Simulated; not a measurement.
Worked example: zone-centre phonon calculation of Cl₂ (Cmce, 4 atoms in the cell).

Level of theory: LDA (PW92), PAW files made with PBE (plane waves).

```xyz
4
Lattice="3.2325 -2.0375 0.0000 3.2325 2.0375 0.0000 0.0000 0.0000 8.3209" Properties=species:S:1:pos:R:3 pbc="T T T"
Cl     3.2325    -1.5708     5.0321
Cl     3.2325     1.5708     3.2888
Cl     3.2325    -0.4667     0.8716
Cl     3.2325     0.4667     7.4493
```

Reference input (self-consistent single point, DFT, PBE, plane waves, PAW files): basis.ecutwfc = 420 eV; kpoints.mp_grid.grid = 9 9 4; hamiltonian.xc = pbe; hamiltonian.pseudopotentials = {kind: paw} (the program's default PAW files); scf.occupations.method = fermi_dirac; scf.occupations.width = 0.05 eV. This run's input differs from it in these lines:

Input:
```diff
@@ -15,3 +15,3 @@
 hamiltonian:
-  xc: pbe
+  xc: lda
   pseudopotentials: { paw: { folder: ./paw }, kind: paw }
@@ -19,6 +19,4 @@
   occupations: { method: fermi_dirac, width: 0.05 }
-output:
-  forces: true
-  eigenvalues: true
-  stress: true
+phonons:
+  method: dfpt
```

The program printed (abridged):

```
SCF iter   1: F=—  HF=-4176.554627 eV  |F-HF|=—  |Δ(HF+E_count)|=         —  Δρ=4.73e-2  dr2=1.29e0  ethr=3.10e-3  ⟨swp⟩=7.3  Hψ=11108  notcnv=0
all-band conjugate gradients solve this SCF's bands
preconditioner: auto → Resta (q_TF=auto, 2.173 Å⁻¹)
SCF iter   2: F=—  HF=-4176.136929 eV  |F-HF|=—  |Δ(HF+E_count)|=   4.18e-1  Δρ=2.33e-2  dr2=3.32e-1  ethr=3.10e-3  ⟨swp⟩=2.2  Hψ=2878  notcnv=0
   [... lines left out ...]
SCF iter   7: F=—  HF=-4176.012022 eV  |F-HF|=—  |Δ(HF+E_count)|=   1.81e-7  Δρ=6.39e-6  dr2=2.78e-8  ethr=1.44e-9  ⟨swp⟩=2.3  Hψ=2939  notcnv=0
SCF iter   8: F=—  HF=-4176.012022 eV  |F-HF|=—  |Δ(HF+E_count)|=   3.60e-9  Δρ=7.52e-7  dr2=5.80e-10  ethr=9.91e-11  ⟨swp⟩=2.2  Hψ=3083  notcnv=0
SCF iter   9: F=—  HF=-4176.012022 eV  |F-HF|=—  |Δ(HF+E_count)|=  1.55e-10  Δρ=1.90e-7  dr2=5.94e-11  ethr=2.07e-12  ⟨swp⟩=2.0  Hψ=2656  notcnv=0
SCF iter  10: F=-4176.012022 eV  HF=-4176.012022 eV  |F-HF|=0.00e0  |Δ(HF+E_count)|=  1.46e-11  Δρ=3.67e-8  dr2=1.52e-12  ethr=1.00e-12  ⟨swp⟩=7.8  Hψ=10298  notcnv=0
SCF 1 converged in 10 iterations: F = -4176.012022 eV  dr2 = 1.52e-12
DFPT response loops at Γ: preconditioner auto → Resta (q_TF=auto, 2.173 Å⁻¹)  ε∞=5.2 (no band partly filled) …
Free energy (F): -4176.012022 eV
Internal energy: -4176.012022 eV  (E = F + TS)
E sigma→0 (E₀):  -4176.012022 eV
Fermi energy:    2.019554 eV
--- Phonons (Γ-DFPT): 3 representative perturbations + reference, on 95 of 324 k-points (Σ response iterations 9) ---
  k mesh reduced under 2 symmetry operations, with k and −k counted as one. Each operation leaves every solved displacement unchanged or reverses it
  ASR residual: 1.388e-5 → 0.000e0 eV/Å²; symmetrization residual: 4.290e-6 eV/Å²
  ASR residual per site (eV/Å²): 1.39e-5 1.39e-5 1.39e-5 1.39e-5
  Γ frequencies (cm⁻¹): -29.67 -26.09 0.00 0.00 0.00 44.30 58.84 60.60 74.45 114.54 531.71 539.90
  non-analytic LO–TO correction: not included (Born effective charges unavailable; polar crystals: no LO–TO splitting at Γ)
```

The run converged in 10 iterations. 

Summary of the result:
- Free energy E − TS (on the zero of these files) = -4176.0120 eV
- Top of the valence band (on the code's own zero) = 0.90 eV
- Gap on the k-point mesh = 2.19 eV
- Zone-centre frequencies (cm⁻¹; negative means imaginary) = -30, -26, 0, 0, 0, 44, 59, 61, 74, 115, 532, 540

The starting cell comes from a database of computed structures (which also holds hypothetical and non-ambient phases and stackings), without a prior relaxation at this level. Its lattice was rescaled by a random factor within 2.5 % of one. The atoms are thus not at rest (the PBE reference run has forces of up to 0.85 eV/Å on them), so the two imaginary modes don't show that relaxed Cl₂ is unstable, and the low frequencies may shift on relaxation.

Cost on one core of a shared machine: roughly 30 s.
